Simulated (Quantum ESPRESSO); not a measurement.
One base run on SrMg14Ga (Amm2, 16 atoms in the cell) and variants with other pseudopotentials and the cutoffs changed along with them

```xyz
16
Lattice="10.5598 0.0000 0.0000 0.0000 3.2212 5.6668 0.0000 -3.2212 5.6668" Properties=species:S:1:pos:R:3 pbc="T T T"
Sr     5.2799     0.0000     1.9370
Mg     0.0000     0.0000     1.8804
Mg     0.0000     0.0000     7.5798
Mg     5.2799    -1.5606     4.7906
Mg     5.2799     1.5606     4.7906
Mg     0.0000    -1.6369     4.7201
Mg     0.0000     1.6369     4.7201
Mg     2.5333    -1.5662     6.5962
Mg     8.0265     1.5662     6.5962
Mg     8.0265    -1.5662     6.5962
Mg     2.5333     1.5662     6.5962
Mg     2.4931     0.0000     3.8193
Mg     8.0667     0.0000     3.8193
Mg     2.7429     0.0000     9.4096
Mg     7.8169     0.0000     9.4096
Ga     5.2799     0.0000     7.4075
```

Base run A: PBEsol, GBRV 1.5 ultrasoft (PBESOL) pseudopotentials (Quantum ESPRESSO 7.5), self-consistent single point.

Its settings: ecutwfc = 50 Ry; ecutrho = 250 Ry; occupations = smearing; smearing = marzari-vanderbilt; degauss = 0.0099958 Ry; K_POINTS = automatic 2 3 3 0 0 0; conv_thr = 1e-11 Ry.

The starting cell comes from a database of computed structures (which also holds hypothetical and non-ambient phases and stackings), without a prior relaxation at this level.

```tsv
run	change	pressure (GPa)	largest force (eV/Å)	valence electrons
A	base	-0.86	0.106	169
B	ecutwfc: 50 Ry → 70 Ry; ecutrho: 250 Ry → 560 Ry; pseudopotentials: {Sr: sr_pbesol_v1.uspp.F.UPF, Mg: mg_pbesol_v1.4.uspp.F.UPF, Ga: ga_pbesol_v1.4.uspp.F.UPF} → {Sr: Sr_pbe_v1.uspp.F.UPF, Mg: Mg.pbe-n-kjpaw_psl.0.3.0.UPF, Ga: Ga.pbe-dn-kjpaw_psl.1.0.0.UPF}; input_dft: default → pbesol	-0.82	0.108	51
C	ecutwfc: 50 Ry → 85 Ry; ecutrho: 250 Ry → default; pseudopotentials: {Sr: sr_pbesol_v1.uspp.F.UPF, Mg: mg_pbesol_v1.4.uspp.F.UPF, Ga: ga_pbesol_v1.4.uspp.F.UPF} → {Sr: Sr.upf, Mg: Mg.upf, Ga: Ga.upf}	-0.77	0.110	163
```

Run B against A: The pressure hardly changes (-0.86 to -0.82 GPa) and the largest force hardly changes (0.106 to 0.108 eV/Å).

Run C against A: The pressure hardly changes (-0.86 to -0.77 GPa) and the largest force moves little (0.106 to 0.110 eV/Å).
